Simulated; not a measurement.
Checking a run of the unnamed code on MnSnI3 (Pm-3m, 5 atoms in the cell). The aim is a self-consistent single point with DFT, PBEsol, plane waves, default PAW files made with PBE.

Cell that was meant: a = 6.1901 Å, b = 6.1901 Å, c = 6.1901 Å, α = 90.00°, β = 90.00°, γ = 90.00°.

Part of the input:

Unnamed-code input:
```yaml
  spin_polarized: true
scf:
  occupations: { method: gaussian, width: 0.01 Ry }
  convergence: { dr2_threshold: 1.0e-02 eV }
output:
  forces: true
  eigenvalues: true
```

The program printed (abridged):

```
WARN basis.ecutwfc = 420 eV, the default
   [... lines left out ...]
Initial density: superposition of atomic densities (chi_scale 0.1, normalization cell, long waves kept (reshape's long-wave potential 0.08 eV rms)), built for …
Starting moments: Σ|m| = 4 μB on 1 of 5 sites
Initial wavefunctions: pseudopotential atomic-orbital guess
Eigensolver: davidson
Functional: x = pbesol(κ = 0.804, μ = 0.12345679012345678), c = pbesol(β = 0.046)
SCF iter   1: F=—  HF=-32114.786315 eV  |F-HF|=—  |Δ(HF+E_count)|=         —  Δρ=4.91e-2 (↑4.91e-2 ↓4.34e-2)  dr2=3.11e1  dr2_m=6.49e-2  M=4.418 μB ∫|m|=4.461 μB  β_m=0.30  ethr=3.10e-3  ⟨swp⟩=8.7  Hψ=4259  notcnv=0  defer=11
Mixer restart at iter 1: flushing history
all-band conjugate gradients solve this SCF's bands
preconditioner: auto → Kerker (q_TF=auto, 2.276 Å⁻¹)
   [... lines left out ...]
SCF iter   8: F=—  HF=-32113.599542 eV  |F-HF|=—  |Δ(HF+E_count)|=   5.43e-4  Δρ=1.15e-4 (↑8.22e-5 ↓1.15e-4)  dr2=1.33e-4  dr2_m=8.32e-6  M=5.957 μB ∫|m|=5.957 μB  β_m=0.98  ethr=2.05e-6  ⟨swp⟩=2.0  Hψ=1270  notcnv=0  defer=49
SCF iter   9: F=-32113.599660 eV  HF=-32113.599742 eV  |F-HF|=8.20e-5  |Δ(HF+E_count)|=   2.01e-4  Δρ=1.59e-4 (↑2.55e-5 ↓1.59e-4)  dr2=1.18e-4  dr2_m=1.27e-5  M=5.955 μB ∫|m|=5.955 μB  ethr=1.66e-7  ⟨swp⟩=11.8  Hψ=6098  notcnv=0
SCF 1 converged in 9 iterations: F = -32113.599660 eV  dr2 = 1.18e-4
solved again in the potential of the output density, not every published eigenvalue holds within its bar …
Magnetization: 5.9546 μB (42.9773 up, 37.0227 down)
Absolute magnetization: 5.9551 μB (∫|ρ↑−ρ↓|, with the PAW one-centre terms)
Spin contamination: 0.0198 ħ² per cell (⟨S²⟩ above its minimum at these occupations)
   [... lines left out ...]
Free energy (F): -32113.599660 eV
Fermi energy:    3.714791 eV
   [... lines left out ...]
   [... zero for the other atoms too ...]
--- Stress (GPa, compression-positive) ---
       -1.527777       0.000000       0.000000
        0.000000      -1.527777       0.000000
       -0.000000       0.000000      -1.527777
  P = ⅓ Tr σ = -1.5278 GPa (-15.278 kbar)
  The stress holds the Pulay correction. Without it, at fixed plane waves, as pw.x and ABINIT print it: P = -1.5479 GPa
```

Is anything amiss in this input, and did it matter?

The results can be used. The input holds a convergence threshold that is too loose, which can do harm: a loop that stops early leaves an energy error of second order in the density error, but errors of first order in forces and stress. Here it hardly shows: the forces vanish by symmetry, and the printed stress includes an estimate of the error left by the early stop (0.037 GPa in its largest component). The run converged in 9 iterations, and against the sound input the free energy is nearly the same (within 1 meV/atom), the pressure stays at -1.53 GPa and the size of the net moment stays at 1.19 μB/atom.

The sound input it was made from differs as follows (other fixes are possible):
```diff
-  convergence: { dr2_threshold: 1.0e-02 eV }
```

With that input, the run converged in 13 iterations: free energy E − TS (on the zero of these files) -32113.5998 eV; pressure -1.53 GPa; size of the cell's spin moment 5.96 μB (DFT, PBEsol, plane waves, default PAW files made with PBE).

On the sound input: the starting cell comes from a database of published, mostly measured structures (it also holds non-ambient and calculated ones), without a prior relaxation at this level. It puts Mn on the large twelve-fold site of a tin iodide perovskite, which is far too roomy for a Mn ion, so take the cell as hypothetical and not as a known phase of MnSnI3. Its lattice was rescaled by a random factor within 2.5 % of one. With one magnetic atom in the cell only a parallel order is possible. The unnamed code's pressure includes its estimate of the finite-basis (Pulay) stress.
